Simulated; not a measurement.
Consider Se (space group P3_121, No. 152; a = 4.535 Å, c = 5.041 Å; made of chains).

Structures relaxed with PBE, PAW, 420 eV (without spin-orbit coupling).

Base:

Simulated powder pattern, Cu Kα, λ = 1.54184 Å (kinematic, ideal powder, no thermal factors, no anomalous dispersion; the 8 strongest lines at most, above 2 %, up to 2θ = 90°):

| 2θ (°) | I/Imax (%) | hkl |
|---|---|---|
| 22.64 | 51 | (100) |
| 28.82 | 100 | (101) |
| 39.76 | 16 | (110) |
| 42.62 | 34 | (012) |
| 43.78 | 28 | (111) |
| 49.84 | 25 | (201) |
| 62.58 | 20 | (210) |
| 87.73 | 16 | (123) |

Now apply this change: a hydrostatic pressure of 100 GPa.

### Question
Predict the new powder pattern.

### Answer

Simulated powder pattern, Cu Kα, λ = 1.54184 Å (kinematic, ideal powder, no thermal factors, no anomalous dispersion; the 8 strongest lines at most, above 2 %, up to 2θ = 90°):

| 2θ (°) | d (Å) | I/Imax (%) | hkl |
|---|---|---|---|
| 39.93 | 2.258 | 100 | (101) |
| 49.64 | 1.837 | 53 | (012) |
| 50.02 | 1.823 | 17 | (003) |
| 65.19 | 1.431 | 23 | (110) |
| 79.26 | 1.209 | 13 | (021) |
| 80.16 | 1.197 | 13 | (104) |
| 86.15 | 1.129 | 11 | (202) |
| 86.44 | 1.126 | 22 | (113) |

The indices refer to the base's conventional cell; one index is shown for lines that coincide. The space group is now R-3m (No. 166).

The mesh was chosen for an insulator and is coarse for the gapless case. From pressure 100 GPa on, the axis ratios lie over 15 % from the base's, so the cell there is far from its starting form. Load acts through the strain it causes; cell and atoms are relaxed under it. No phonon test of stability was made. No other phases were tried under pressure. Along this pressure series the structure jumps between pressure 30 GPa and pressure 50 GPa; cells beyond that are another form of it. No dispersion term is included, though the crystal is made of layers, chains or molecules, so its spacings can come out too wide.
